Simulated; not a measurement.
Consider BN in the h-BN type structure (space group P6_3/mmc, No. 194; a = 2.5005 Å, c = 6.4117 Å).

The other end (x = 1) is AlN (space group P6_3/mmc, No. 194): 9.59 Å³/atom, gap 3.47 eV; this end may not be an ambient phase.

All numbers come from PBEsol-D3(BJ), no spin-orbit coupling.

Base values:

| Property | Value |
|---|---|
| Band gap | 4.08 eV |

One thing is altered: a fraction x = 0.5 of the B sites is given to Al, ordered in a cell of 8 atoms (starting symmetry Pmma) and fully relaxed.

Tabulated Pauling electronegativity and covalent radius: B 2.04, 0.84 Å; Al 1.61, 1.21 Å.

Starting cell:

```yaml
crystal:
  lattice:
    - [-2.54347, 0.00000, 0.00000]
    - [0.00000, -4.40542, 0.00000]
    - [0.00000, 0.00000, 6.52199]
  atoms:
    - { symbol: B, position: [0.00000, 0.66667, 0.25000] }
    - { symbol: Al, position: [0.50000, 0.16667, 0.25000] }
    - { symbol: Al, position: [0.50000, 0.83333, 0.75000] }
    - { symbol: B, position: [0.00000, 0.33333, 0.75000] }
    - { symbol: N, position: [0.00000, 0.66667, 0.75000] }
    - { symbol: N, position: [0.50000, 0.16667, 0.75000] }
    - { symbol: N, position: [0.50000, 0.83333, 0.25000] }
    - { symbol: N, position: [0.00000, 0.33333, 0.25000] }
```

Q: What happens to the band gap, and what is the electron mass in the mixed cell?

A: The band gap drops by 1.96 eV to 2.13 eV; the electron mass (principal values) comes out as 0.33, 0.35, 0.80 mₑ.

These are small ordered cells, not random alloys; other orderings at the same x differ. Effective masses come from finite differences of ±0.01 Å⁻¹. One number stands for values within 4 % of each other. Relaxations can't break the symmetry they start with, and stability was not tested. The mixed cell changed shape markedly on relaxing: its repeat along the stacking axis shrank from 6.52 to 5.31 Å, so the gap reflects closer layers and distorted sheets as well as the new element. AlN also changed shape markedly and may have left the parent's structure type.
